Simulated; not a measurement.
System: interstitial H in zinc-blende AlAs (charge state +1). The step: a concerted move, in which H travels most; the atom moves 2.07 Å along (0.25, 0.26, -0.02) of the unit cell; the moving atom starts with neighbours Al at 1.84; As at 1.57 Å and ends with Al at 1.86; As at 1.56 Å. A PBE band (plane-wave PAW, one k-point at (0.250, 0.250, 0.250), 64 host sites, 58 SCF runs with any check of the saddle's order, static, no finite-size correction) gives a forward barrier of 0.39 eV. The program found a first-order saddle point. The charge state is imposed; whether it is stable for some Fermi level was not computed. Sites that were not tried may lie lower.

Single points at the band's start and saddle point can refine it. Rough cost of one point, in units of the band's mean SCF on the same machine:

```tsv
Level	Cost of one point
PBE, a 2×2×2 k-point mesh shifted by half a step	about 4
r2SCAN at 500 eV, one k-point at (0.250, 0.250, 0.250)	about 2
```

Question: Which of these move the barrier by more than 0.1 eV, and how far does each move it?

Answer: PBE, a 2×2×2 k-point mesh shifted by half a step: +0.08 eV; r2SCAN at 500 eV, one k-point at (0.250, 0.250, 0.250): +0.12 eV. Each functional is compared with PBE at the same k-points.

The program is a quantum-chemistry and plane-wave code.
